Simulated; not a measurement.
A 192-atom cell of Al on the N site in wurtzite AlN, charge +2, off equilibrium (a step of a relaxation). All values below come from PBE, PAW (plane waves to 420 eV). Γ-point k-points, no spin polarisation. The relaxation began from the geometry relaxed at the charge before, with small random moves. Other starts of this defect can end lower.

```
192
Lattice="12.521 0.000 0.000 0.000 10.844 0.000 0.000 0.000 15.054" Properties=species:S:1:pos:R:3 pbc="T T T"
Al    -0.006     1.789     5.015
Al     0.026     3.817     2.494
Al     1.487     0.879     2.497
Al     1.567     4.512     5.013
Al    -0.865     1.853     1.284
N     -0.007     3.619     4.381
N      1.539     0.921     4.417
N      1.594     4.576     1.884
Al     0.019     1.822    10.040
Al     0.005     3.616     7.532
Al     1.566     0.906     7.538
Al     1.609     4.544     9.972
N      0.000     1.808     6.945
N      0.011     3.618     9.467
N      1.574     0.911     9.473
N      1.562     4.513     6.919
Al     0.165     1.893    14.097
Al     0.014     3.811    12.379
Al     1.733     0.828    12.399
Al     1.600     4.565    14.996
N      0.034     1.829    12.106
N      0.043     3.748    14.267
N      1.635     0.890    14.354
N      1.631     4.567    11.873
Al     0.007     7.210     5.022
Al     0.007     9.029     2.542
Al     1.596     6.363     2.506
Al     1.556     9.931     5.034
N      0.012     7.226     1.909
N     -0.006     9.029     4.444
N      1.568     6.320     4.417
N      1.530     9.929     1.891
Al     0.012     7.227    10.022
Al     0.013     9.018     7.551
Al     1.576     6.333     7.505
Al     1.584     9.916    10.003
N      0.003     7.227     6.930
N      0.007     9.031     9.452
N      1.576     6.348     9.414
N      1.566     9.941     6.946
Al     0.013     7.237    15.051
Al     0.021     9.028    12.532
Al     1.597     6.359    12.525
Al     1.556     9.943    15.035
N      0.008     7.234    11.945
N      0.013     9.052    14.446
N      1.585     6.352    14.436
N      1.588     9.896    11.910
Al     3.114     1.804     5.009
Al     3.136     3.611     2.507
Al     4.666     0.901     2.499
Al     4.695     4.519     5.009
N      3.046     1.775     1.912
N      3.122     3.608     4.406
N      4.684     0.906     4.407
N      4.689     4.491     1.908
Al     3.173     1.823     9.986
Al     3.143     3.614     7.496
Al     4.701     0.895     7.507
Al     4.711     4.528    10.021
N      3.129     1.802     6.921
N      3.151     3.623     9.405
N      4.713     0.904     9.418
N      4.701     4.519     6.913
Al     3.146     1.815    15.044
Al     3.160     3.631    12.510
Al     4.730     0.913    12.541
Al     4.708     4.522    15.044
N      3.196     1.833    11.897
N      3.141     3.624    14.432
N      4.705     0.919    14.456
N      4.721     4.528    11.934
Al     3.136     7.230     5.007
Al     3.138     9.038     2.505
Al     4.693     6.313     2.503
Al     4.691     9.942     5.012
N      3.150     7.243     1.908
N      3.120     9.047     4.413
N      4.697     6.324     4.412
N      4.692     9.950     1.902
Al     3.148     7.237    10.018
Al     3.142     9.033     7.513
Al     4.699     6.325     7.516
Al     4.709     9.946    10.024
N      3.138     7.231     6.919
N      3.151     9.036     9.423
N      4.707     6.331     9.427
N      4.700     9.942     6.917
Al     3.150     7.244    15.044
Al     3.165     9.022    12.536
Al     4.711     6.328    12.536
Al     4.704     9.949    15.042
N      3.156     7.235    11.931
N      3.139     9.048    14.446
N      4.706     6.330    14.450
N      4.710     9.955    11.945
Al     6.251     1.807     5.010
Al     6.261     3.598     2.504
Al     7.822     0.889     2.501
Al     7.815     4.510     5.022
N      6.271     1.792     1.905
N      6.261     3.607     4.412
N      7.841     0.911     4.403
N      7.841     4.466     1.911
Al     6.265     1.817    10.032
Al     6.261     3.611     7.519
Al     7.812     0.899     7.552
Al     7.819     4.528    10.027
N      6.267     1.805     6.921
N      6.271     3.614     9.431
N      7.832     0.901     9.458
N      7.825     4.515     6.926
Al     6.266     1.818    15.046
Al     6.269     3.628    12.535
Al     7.816     0.903    12.534
Al     7.829     4.528    15.048
N      6.281     1.821    11.948
N      6.274     3.618    14.457
N      7.849     0.911    14.462
N      7.830     4.531    11.941
Al     6.254     7.226     5.010
Al     6.237     9.024     2.507
Al     7.792     6.280     2.511
Al     7.817     9.934     5.030
N      6.259     7.217     1.910
N      6.257     9.036     4.416
N      7.815     6.311     4.418
N      7.823     9.938     1.912
Al     6.265     7.233    10.029
Al     6.260     9.033     7.523
Al     7.819     6.326     7.526
Al     7.823     9.942    10.047
N      6.264     7.231     6.925
N      6.267     9.039     9.436
N      7.830     6.329     9.439
N      7.825     9.945     6.940
Al     6.264     7.233    15.044
Al     6.267     9.038    12.541
Al     7.829     6.335    12.535
Al     7.831     9.932    15.050
N      6.273     7.241    11.944
N      6.267     9.044    14.456
N      7.829     6.327    14.450
N      7.831     9.952    11.959
Al     9.351     1.815     5.103
Al     9.426     3.637     2.548
Al    10.725     0.477     2.849
Al    10.959     4.516     5.028
N      9.636     1.766     1.906
N      9.401     3.596     4.425
N     10.906     0.817     4.639
N     10.939     4.587     1.915
Al     9.384     1.823    10.024
Al     9.381     3.625     7.540
Al    10.953     0.903     7.546
Al    10.939     4.547     9.986
N      9.377     1.809     6.993
N      9.387     3.622     9.442
N     10.975     0.921     9.492
N     10.961     4.513     6.938
Al     9.357     1.832    14.960
Al     9.393     3.648    12.520
Al    10.903     0.878    12.450
Al    10.971     4.559    15.037
N      9.390     1.827    11.966
N      9.408     3.634    14.443
N     11.052     0.978    14.552
N     10.926     4.564    11.892
Al     9.371     7.205     5.033
Al     9.298     8.917     2.533
Al    10.939     6.400     2.526
Al    10.951     9.848     5.154
N      9.337     7.168     1.901
N      9.378     9.022     4.441
N     10.952     6.323     4.437
N     10.883     9.708     1.938
Al     9.389     7.231    10.036
Al     9.367     9.023     7.564
Al    10.959     6.331     7.519
Al    10.964     9.926    10.020
N      9.382     7.223     6.939
N      9.384     9.037     9.464
N     10.960     6.346     9.429
N     10.955     9.912     7.026
Al     9.387     7.226    15.046
Al     9.385     9.034    12.544
Al    10.955     6.362    12.534
Al    10.975     9.908    15.079
N      9.391     7.241    11.953
N      9.402     9.054    14.455
N     10.963     6.343    14.455
N     10.964     9.942    11.957
```

**Question.** Which atoms (counted from 1) feel the largest forces, and how much energy is released by the end of this relaxation?

**Answer.** 
| atom | Fx | Fy | Fz | size (eV/Å) |
|---|---|---|---|---|
| Al17 | -0.52 | 0.89 | 0.28 | 1.07 |
| N149 | -0.73 | 0.29 | -0.25 | 0.82 |
| Al147 | 0.60 | -0.48 | 0.17 | 0.79 |
| Al3 | -0.46 | -0.47 | 0.40 | 0.77 |
| N152 | -0.31 | 0.63 | -0.01 | 0.70 |
Relaxation lowers the energy by 0.24 eV.
